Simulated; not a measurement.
Functionals compared on O on the 1x1 (111) surface of ceria (cut with top plane O), one in a 2x2 cell, started at the site 'over O at depth 1.6 Å', in the program (plane waves, PAW). The structure was relaxed with PBE; the other rows are single points on it, each with its references at the same level. Cutoff 420 eV (500 eV for r2SCAN). The points keep PBE's geometry, so the relaxation of a polaron and the settling of charge on one site are left out. All four functionals used the mesh 3x3x1.

Host crystal: ceria, with a band gap (PBE, scalar-relativistic without spin-orbit coupling).

Slab: 37 atoms, 7.8 Å thick at the start under the adsorbate (thin: gaps and levels are the slab's own); k 3x3x1, smearing 0.01 eV, dipole-corrected; 16 atoms held, the rest relaxed; symmetry of the start imposed; spin-polarised, ending with about 2.0 μB a cell; orders that need a larger cell were not tried, no spin-orbit, no U, no dispersion correction. It is one chosen start, not shown to be the lowest state of the adsorbate. These notes are the PBE run's. RPBE: The program's check for a lower electronic state was not made. r2SCAN: The program's check for a lower electronic state was not made. HSE06: The program's check for a lower electronic state was not made. Adsorption energies are against ½ O2(g). A negative adsorption energy means that the adsorbate is more stable on the surface than in its reference.

```json
[
 {"functional": "PBE", "adsorption energy (eV)": "2.52", "gap of the slab on its k-mesh (eV)": "0.46", "highest filled level below the top vacuum level (eV)": "6.49", "magnetic moment of the cell (μB)": "2.00"},
 {"functional": "RPBE", "adsorption energy (eV)": "2.64", "gap of the slab on its k-mesh (eV)": "0.53", "highest filled level below the top vacuum level (eV)": "6.37", "magnetic moment of the cell (μB)": "2.00"},
 {"functional": "r2SCAN", "adsorption energy (eV)": "2.41", "gap of the slab on its k-mesh (eV)": "1.04", "highest filled level below the top vacuum level (eV)": "6.80", "magnetic moment of the cell (μB)": "2.00"},
 {"functional": "HSE06", "adsorption energy (eV)": "2.75", "gap of the slab on its k-mesh (eV)": "2.24", "highest filled level below the top vacuum level (eV)": "7.44", "magnetic moment of the cell (μB)": "2.00"}
]
```

The program is a first-principles code.
